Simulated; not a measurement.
A computed series for hypothetical CdI2 type TaO2: stacking variants

The reference is TaO₂ in the CdI2 type structure (space group P-3m1, No. 164; a = 3.029 Å, c = 4.768 Å; a hypothetical phase, not in the database extracts checked; layered, stacked along the Cartesian z axis).

Each stacking is relaxed in cell and atoms from the start symmetry given, which can hold layers in place against sliding sideways; a/√3 is a third of the long diagonal of a hexagonal layer's cell. With one layer a cell, the shift "the other way" puts the O atoms that face each other across the gap directly on top of one another, and the shift "one way" staggers them.

Levels (PAW): PBE-D3(BJ) (420 eV, without spin-orbit coupling); PBEsol-D3(BJ) (420 eV, scalar-relativistic without spin-orbit coupling).

The base cell above is that of PBE-D3(BJ); each level relaxes its own structures.

| case | volume per atom, PBE-D3(BJ) | volume per atom, PBEsol-D3(BJ) |
|---|---|---|
| one layer a cell, next layer shifted by a/√3 one way, start R-3m | 12.45 Å³ | 11.84 Å³ |
| one layer a cell, next layer shifted by a/√3 the other way, start R-3m | 13.65 Å³ | 13.11 Å³ |
| two layers a cell, second shifted by a/√3 one way, start P-3m1 | 13.05 Å³ | 12.49 Å³ |
| two layers a cell, second turned by 180° and not shifted, start P6_3/mmc | 13.59 Å³ | 13.05 Å³ |
| two layers a cell, second turned by 180° and shifted by a/√3 one way, start P6_3mc | 12.61 Å³ | 12.02 Å³ |

PBE-D3(BJ) lies above PBEsol-D3(BJ) in every row, by 0.54 Å³ to 0.61 Å³. They put the cases in the same order.

No phonon test of stability was made. No Hubbard U is applied, and correlation can decide whether such a compound is a metal. All final runs are without spin polarisation. An odd electron count without spin: TaO2.
